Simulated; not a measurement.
We consider antifluorite Na2S, described by PBE (plane waves, PAW).

Settings: plane-wave cutoff 520 eV, 10×10×10 k mesh, Fermi–Dirac smearing 0.01 eV, scalar-relativistic PAW data made under PBE.

Cell (relaxed at this level):

```xyz
3
Lattice="0.0000 3.2841 3.2841 3.2841 0.0000 3.2841 3.2841 3.2841 0.0000" Properties=species:S:1:pos:R:3 pbc="T T T"
Na     1.6421     1.6421     1.6421
Na     4.9262     4.9262     4.9262
S      0.0000     0.0000     0.0000
```

Problem. Predict the bulk modulus B0, band gap and pressure derivative B′ of the bulk modulus.

Solution. 
- bulk modulus B0 = 28.1 GPa
- band gap = 2.45 eV (direct)
- pressure derivative B′ of the bulk modulus = 4.3

Static lattice: no zero-point or thermal effects.

The result took around 30 core-seconds (rough).

The program is a code for electronic structure.
